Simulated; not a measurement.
Si under load (space group I4_1/amd), PBEsol with spin-orbit coupling, rigid bands. Condition of this run: uniaxial stress zz = 1 GPa (compression positive) (the target of the relaxation). Band gap 0.34 eV, N_c = 1.03e19 cm⁻³ and N_v = 8.20e18 cm⁻³ at 300 K, conductivity masses along z (a = (0.00, 2.72, 2.69) Å; b = (2.72, 0.00, 2.69) Å; c = (2.72, 2.72, 0.00) Å) of 0.825 mₑ (electrons) and 0.344 mₑ (holes). Take k_BT = 0.02585 eV.

Question: What thermal injection velocity √(2k_BT/πm) limits a ballistic channel along the direction named?

Answer: 5.92e6 cm/s for electrons and 9.17e6 cm/s for holes, a ratio of √(m_h/m_e) = 0.646, for dilute carriers.

Question: What built-in voltage has an abrupt junction with N_A = 1e17 and N_D = 1e17 cm⁻³, all dopants ionised?

Answer: V_bi = E_g/e − (k_BT/e) ln(N_c N_v/(N_A N_D)) = 0.34 − 0.02585 × 9.04 = 0.11 V, for the computed gap.

Question: Find the intrinsic carrier density and the intrinsic Fermi level.

Answer: n_i = √(N_c N_v) exp(−E_g/2k_BT) = 9.19e18 × exp(−6.58) = 1.3e16 cm⁻³. The level lies (k_BT/2) ln(N_v/N_c) = -3 meV from mid-gap (positive towards the conduction band). Each 0.1 eV added to the gap lowers n_i by a factor of 6.9.

Rigid bands with the computed gap. PBEsol puts silicon's gap far too low, so real silicon has an n_i lower by orders of magnitude and a higher V_bi. The masses take one relaxation time for all states.
